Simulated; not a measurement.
**BeSe under a change: biaxial strain −1.00 %, plane normal [001], relaxed out of plane**

Take BeSe in the zinc blende structure (space group F-43m, No. 216; a = 5.178 Å) as the base. Axes: x, y, z lie along the cube axes.

Perturbation: biaxial strain −1.00 %, plane normal [001], relaxed out of plane (Cartesian); in-plane vectors clamped, the third vector and the atoms free.

Calculations: plane-wave PAW DFT at the PBE level (unnamed code 420 eV), no spin-orbit coupling. Settings: 11×11×11 k-points, 0.05 eV Fermi–Dirac smearing.

```json
[
 {"quantity": "volume per atom", "base": "17.35 Å³", "changed": "17.13 Å³", "shift": "-0.215 Å³"},
 {"quantity": "space group", "base": "F-43m (No. 216)", "changed": "I-4m2 (No. 119)", "shift": "–"},
 {"quantity": "shortest interatomic distance", "base": "2.242 Å", "changed": "2.233 Å", "shift": "-0.009 Å"},
 {"quantity": "energy relative to the base (free energy F)", "base": "0 meV/atom", "changed": "+1.5 meV/atom", "shift": "+1.5 meV/atom"},
 {"quantity": "pressure (mean of the normal stresses, compression positive)", "base": "0.01 GPa", "changed": "0.96 GPa", "shift": "+0.955 GPa"},
 {"quantity": "band gap", "base": "2.67 eV", "changed": "2.58 eV", "shift": "-0.099 eV"},
 {"quantity": "gap character", "base": "–", "changed": "indirect, Γ → X", "shift": "–"},
 {"quantity": "smallest direct gap", "base": "4.22 eV", "changed": "4.28 eV", "shift": "+0.06 eV"},
 {"quantity": "electron mass", "base": "0.90 mₑ along k, 0.27 mₑ across (at X)", "changed": "0.88 mₑ along k, 0.27 mₑ across (at X)", "shift": "–"},
 {"quantity": "valence-band top at Γ (three highest levels, from the VBM)", "base": "0.00, 0.00, 0.00 eV", "changed": "0.00, 0.00, -0.10 eV", "shift": "–"},
 {"quantity": "valley order (the lowest conduction-band minima on the path, energy above the VBM, named in the base's zone)", "base": "X along ⟨100⟩ 2.67 eV", "changed": "X along [010] 2.58 eV; X along [001] 2.70 eV", "shift": "–"},
 {"quantity": "out-of-plane strain", "base": "–", "changed": "+0.77 %", "shift": "–"},
 {"quantity": "ratio −ε⊥/ε∥", "base": "–", "changed": "0.77", "shift": "–"},
 {"quantity": "mean in-plane stress (compression positive)", "base": "–", "changed": "+1.4 GPa", "shift": "–"}
]
```

Final structure (turned so that z lies along the plane normal):

```
BeSe
1.0
    3.62448     0.00000     0.00000
    0.00000     3.62448     0.00000
    1.81224    -1.81224     2.60869
Be Se
1 1
Direct
  0.00000   0.00000   0.00000
  0.75000   0.75000   0.50000
```

Masses are band curvatures over ±0.01 Å⁻¹ around the edge. Along k means along the line from Γ to the band edge. No phonon test of stability was made. k-point labels follow each cell's own Brillouin zone.
